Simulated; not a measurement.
**SnTe, response to strain**

Base system: SnTe in the rock salt structure (space group Fm-3m, No. 225).

```yaml
crystal:
  lattice:
    - [0.00000, 3.20463, 3.20463]
    - [3.20463, 0.00000, 3.20463]
    - [3.20463, 3.20463, 0.00000]
  atoms:
    - { symbol: Te, position: [0.00000, 0.00000, 0.00000] }
    - { symbol: Sn, position: [0.50000, 0.50000, 0.50000] }
```

Cartesian axes are those of the cell as printed.

Strains are applied to the cell and any free atomic positions relax; under biaxial strain the out-of-plane vector relaxes too; under stress the whole cell relaxes.

The values are results of plane-wave PAW DFT at the PBE level (unnamed code 420 eV), without spin-orbit coupling, earlier PAW set, not measurements.

Notes on the quantities. energy relative to the base: free energy F.

| variant | band gap | energy relative to the base | shortest interatomic distance |
|---|---|---|---|
| base | 0.05 eV | 0 meV/atom | 3.205 Å |
| biaxial strain −3.24 %, plane normal [111], relaxed out of plane | zero | +14 meV/atom | 3.171 Å |
| biaxial strain +0.63 %, plane normal [111], relaxed out of plane | zero | +0.5 meV/atom | 3.212 Å |
| isotropic strain +1.49 % | … | +7.8 meV/atom | 3.252 Å |
| isotropic strain +1.72 % | 0.19 eV | +10 meV/atom | 3.260 Å |
| isotropic strain +2.01 % | 0.21 eV | +14 meV/atom | 3.269 Å |
| uniaxial strain ε_yy = −2.32 % | zero | +7.0 meV/atom | 3.130 Å |
| uniaxial strain ε_yy = −0.85 % | zero | … | 3.177 Å |
| tensor shear ε_xz = +1.43 % | zero | … | 3.205 Å |
| uniaxial stress, 1 GPa compression along z | zero | +0.8 meV/atom | 3.178 Å |

### Question
What belongs in the blanks?

### Answer

- isotropic strain +1.49 %, band gap: 0.17 eV
- uniaxial strain ε_yy = −0.85 %, energy relative to the base: +0.9 meV/atom
- tensor shear ε_xz = +1.43 %, energy relative to the base: +1.4 meV/atom

With Te present, leaving out spin-orbit coupling can change the band edges. Beyond what the load breaks, stability against distortions was not tested. All final runs are without spin polarisation. Gaps under 0.05 eV, about the width of the smearing, are given as zero. The zero or small gap of SnTe can change with the level of theory.
